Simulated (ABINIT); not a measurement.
A short convergence ladder for HfC (Fm-3m, 2 atoms in the cell)

```xyz
2
Lattice="0.0000 2.3316 2.3316 2.3316 0.0000 2.3316 2.3316 2.3316 0.0000" Properties=species:S:1:pos:R:3 pbc="T T T"
Hf     0.0000     0.0000     0.0000
C      2.3316     2.3316     2.3316
```

Base method: LDA (PW92), norm-conserving pseudopotentials (PseudoDojo nc-sr-04 LDA standard) (plane waves; ABINIT 10.0.3).

Base settings: pseudos = [Hf.upf, C.upf]; ecut = 41 Ha; ixc = 7; occopt = 3; tsmear = 0.1 eV; ngkpt = 7 7 7; nshiftk = 1; shiftk = 0 0 0; potentials = PseudoDojo nc-sr-04 LDA standard; nband = 13.

**Zone-centre phonons against the cutoff**

In this ladder: tolvrs = default; prtwf = default; prtden = default; istwfk = *1; tolvrs1 = 1e-16; ndtset = 2; prtwf1 = 1; getwfk2 = 1; kptopt2 = 2.

The mesh stays at the base's, so the ladder's end is converged at best in this setting alone.

Frequencies are those of the unrelaxed cell. HfC is metallic, so there is no LO-TO splitting at the zone centre.

Only quantities that move along the ladder and can be compared are tabulated.

| ecut | highest zone-centre frequency (cm⁻¹) |
|---|---|
| 20 Ha | 405.2 |
| 29 Ha | 412.0 |
| 41 Ha | 411.1 |
| 62 Ha | 411.1 |

Coarsest ecut that holds the highest zone-centre frequency within 5 cm⁻¹ of the last step, with all finer ones: 29 Ha; the step before is off by 5.8 cm⁻¹.

On the base run: the starting cell has typed, rounded lattice constants, without a prior relaxation at this level. Its lattice was rescaled by up to half a per cent. In the base run, with a pressure of about -15 GPa the cell is stretched beyond its equilibrium volume at this level, which softens the optical phonon.
